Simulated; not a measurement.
**ZrO2: element substitutions**

Consider ZrO2 (space group P4_2/nmc, No. 137).

```cif
data_O4Zr2
_chemical_formula_sum 'Zr2 O4'
_space_group_name_H-M_alt 'P 1'
_space_group_IT_number 1
_cell_length_a 3.62082
_cell_length_b 3.62082
_cell_length_c 5.28425
_cell_angle_alpha 90.000
_cell_angle_beta 90.000
_cell_angle_gamma 90.000
loop_
_space_group_symop_operation_xyz
  'x, y, z'
loop_
_atom_site_label
_atom_site_type_symbol
_atom_site_fract_x
_atom_site_fract_y
_atom_site_fract_z
_atom_site_occupancy
Zr1 Zr 0.00000 0.00000 0.00000 1
Zr2 Zr 0.50000 0.50000 0.50000 1
O1 O 0.00000 0.50000 0.19251 1
O2 O 0.00000 0.50000 0.69251 1
O3 O 0.50000 0.00000 0.30749 1
O4 O 0.50000 0.00000 0.80749 1
```

Each row replaces one element on all its sites; cell and atoms are relaxed.

Level of theory: plane-wave PAW DFT at the PBE level (unnamed code 420 eV), without spin-orbit coupling, earlier PAW set.

```tsv
case	volume per atom	space group	band gap
base	11.55 Å³	P4_2/nmc (No. 137)	4.04 eV
Zr → Sr	16.97 Å³	I4/mmm (No. 139)	zero
Zr → Hf	11.40 Å³	P4_2/nmc (No. 137)	4.67 eV
Zr → Zn	10.00 Å³	I4/mmm (No. 139)	zero
```

The magnetic state is the one reached from the starting moments; the real material's order can differ, and small cells can't hold many antiferromagnetic ones. Spin-orbit coupling, missing from the scalar runs, can matter with Hf. Stability against distortions was not tested. As relaxed here, ZnO2 is a hypothetical phase, not in the database extracts checked. Spin-polarised in the final run: SrO2; the other runs are not. This is not the structure that ZrO2 has at room temperature and ambient pressure. This is not the structure that HfO2 has at room temperature and ambient pressure.
